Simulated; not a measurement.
Input and output of a self-consistent single point for SrO (Cm, 2 atoms in the cell) (unnamed code).

Level of theory: PBE, PAW files (plane waves; the unnamed code).

```xyz
2
Lattice="0.0000 2.5838 2.5838 2.5838 0.0000 2.5838 2.5838 2.5838 0.0000" Properties=species:S:1:pos:R:3 pbc="T T T"
Sr     2.5934     2.5935     2.5768
O     -0.0096    -0.0097     0.0070
```

Reference input (self-consistent single point, DFT, PBE, plane waves, PAW files): basis.ecutwfc = 420 eV; kpoints.mp_grid.grid = 8 8 8; hamiltonian.xc = pbe; hamiltonian.pseudopotentials = {kind: paw} (the program's default PAW files); scf.occupations.method = fermi_dirac; scf.occupations.width = 0.01 eV. This run's input differs from it in these lines:

Unnamed-code input:
```diff
@@ -11,3 +11,3 @@
 kpoints:
-  mp_grid: { grid: [8, 8, 8] }
+  mp_grid: { grid: [5, 5, 5] }
 hamiltonian:
```

Log, with long lists cut:

```
SCF iter   1: F=—  HF=-4115.038564 eV  |F-HF|=—  |Δ(HF+E_count)|=         —  Δρ=8.59e-2  dr2=2.15e0  ethr=3.10e-3  ⟨swp⟩=9.7  Hψ=6315  notcnv=0
all-band conjugate gradients solve this SCF's bands
preconditioner: auto → none
SCF iter   2: F=—  HF=-4114.604172 eV  |F-HF|=—  |Δ(HF+E_count)|=   4.34e-1  Δρ=1.57e-2  dr2=7.42e-2  ethr=3.10e-3  ⟨swp⟩=2.8  Hψ=1967  notcnv=0
   [... lines left out ...]
SCF iter   5: F=—  HF=-4114.648824 eV  |F-HF|=—  |Δ(HF+E_count)|=   3.94e-4  Δρ=3.14e-4  dr2=5.02e-5  ethr=8.30e-6  ⟨swp⟩=2.2  Hψ=1257  notcnv=0
SCF iter   6: F=—  HF=-4114.648844 eV  |F-HF|=—  |Δ(HF+E_count)|=   2.05e-5  Δρ=9.12e-5  dr2=3.99e-6  ethr=3.14e-7  ⟨swp⟩=2.3  Hψ=1389  notcnv=0
SCF iter   7: F=—  HF=-4114.648843 eV  |F-HF|=—  |Δ(HF+E_count)|=   5.88e-7  Δρ=1.93e-5  dr2=1.80e-7  ethr=2.49e-8  ⟨swp⟩=2.2  Hψ=944  notcnv=0
SCF iter   8: F=-4114.648843 eV  HF=-4114.648843 eV  |F-HF|=1.77e-9  |Δ(HF+E_count)|=   3.40e-8  Δρ=2.90e-6  dr2=2.34e-9  ethr=6.25e-10  ⟨swp⟩=6.0  Hψ=3503  notcnv=0
SCF 1 converged in 8 iterations: F = -4114.648843 eV  dr2 = 2.34e-9
Free energy (F): -4114.648843 eV
Internal energy: -4114.648843 eV  (E = F + TS)
E sigma→0 (E₀):  -4114.648843 eV
Fermi energy:    9.548468 eV
--- Forces (eV/Å), atoms counted from 1 ---
  atom   1  Sr    -0.03756270    -0.03811392     0.02730826
  atom   2  O      0.03754412     0.03809510    -0.02728887
--- Stress (GPa, compression-positive) ---
        1.435360      -0.004454       0.003194
       -0.004454       1.436458       0.003240
        0.003194       0.003240       1.417801
  P = ⅓ Tr σ = 1.4299 GPa (14.299 kbar)
  The stress holds the Pulay correction. Without it, at fixed plane waves, as pw.x and ABINIT print it: P = 1.2191 GPa
```

The run converged in 8 iterations. Against the reference run the free energy stays essentially unchanged (within 1 meV/atom), the pressure stays at 1.43 GPa, the largest force hardly changes (0.061 to 0.060 eV/Å) and the gap on the mesh goes from 3.327 to 3.509 eV.

The starting cell comes from a database of computed structures (which also holds hypothetical and non-ambient phases and stackings), without a prior relaxation at this level. Its atoms were displaced at random from the sites of space group no. 225. The unnamed code's pressure includes its estimate of the finite-basis (Pulay) stress. Another mesh or the band path of this cell gives a smaller gap, so this value is not converged in the mesh.
